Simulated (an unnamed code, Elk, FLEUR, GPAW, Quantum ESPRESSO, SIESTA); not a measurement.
**One structure in several programs: BaRh2 (Fd-3m, 6 atoms in the cell)**

Self-consistent single point, at a second geometry (lattice scaled by 0.98). First geometry:

```
CELL_PARAMETERS angstrom
      0.00000     3.95741     3.95741
      3.95741     0.00000     3.95741
      3.95741     3.95741     0.00000
ATOMIC_POSITIONS crystal
  Ba 0.50000 0.50000 0.50000
  Ba 0.75000 0.75000 0.75000
  Rh 0.12500 0.12500 0.62500
  Rh 0.12500 0.62500 0.12500
  Rh 0.12500 0.12500 0.12500
  Rh 0.62500 0.12500 0.12500
```
Moments meant for the start (each program seeds them in its own way; μB, in the order of the atoms Ba Ba Rh Rh Rh Rh): 0.0 0.0 1.0 1.0 1.0 1.0.

Shared settings, as the unnamed code writes them: kpoints.mp_grid.grid = 5 5 5; scf.occupations.method = fermi_dirac; scf.occupations.width = 0.01 Ry. Potentials and cutoffs stand in the table.

```
code                                                                                                                                      model  ΔF from the first geometry (meV/atom)  pressure (GPa)           cutoff
----------------  -----------------------------------------------------------------------------------------------------------------------------  -------------------------------------  --------------  ---------------
Quantum ESPRESSO                                                                           PBEsol, GBRV 1.5 ultrasoft (PBESOL) pseudopotentials                                  -13.8            0.40            40 Ry
FLEUR                                                                           PBEsol, all-electron FLAPW (FLEUR), scalar-relativistic valence                                  -17.8               –  Kmax 4.1 1/bohr
unnamed                                                                                                 PBEsol, default PAW files made with PBE                                  -21.0            0.38          30.9 Ry
Elk                                           PBEsol, all-electron FP-LAPW, Elk's shipped species files, APW+lo basis with extra local orbitals                                  -21.4               –         rgkmax 8
GPAW                                                                                      PBEsol, GPAW PAW datasets PBEsol (made by gpaw-setup)                                   -4.5            2.84           600 eV
SIESTA            GGA PBEsol, numerical atomic orbitals DZP, PseudoDojo PBEsol standard norm-conserving potentials (rewritten from UPF to PSML)                                   92.5           16.76      grid 400 Ry
```

For Quantum ESPRESSO (by 1.1 GPa) the energy change implies a higher mean pressure, against the two pressures, than for the other programs: a sign of finite-basis (Pulay) stress.

A dash marks a value that a program does not give, or that is left out as unsure.

On the unnamed code's run: the starting moments vanished: the run ended non-magnetic. The program warned that a starting moment was not kept.

The spread over the programs that give each value: ΔF from the first geometry within 113.9 meV/atom; pressure within 16.38 GPa.

SIESTA uses small atom-centred bases, whose incompleteness enters pressures, forces and empty levels differently from a plane-wave cutoff. FLEUR and Elk treat all electrons, but the usual bases taken here (sphere radii, linearisation, local orbitals, empty states) were not tested for convergence, so the values are no reference for the others. The unnamed code's pressure is given at a fixed set of plane waves, as the other plane-wave codes print theirs; with its correction for the finite basis it is 0.41 GPa. In the pressure, GPAW (by 2.44) and SIESTA (by 16.36) lie more than 1 GPa from the median of the plane-wave programs.

The starting cell comes from a database of computed structures (which also holds hypothetical and non-ambient phases and stackings), without a prior relaxation at this level. For this run, on top of that: lattice scaled by 0.98.

Keys are those of the unnamed code.
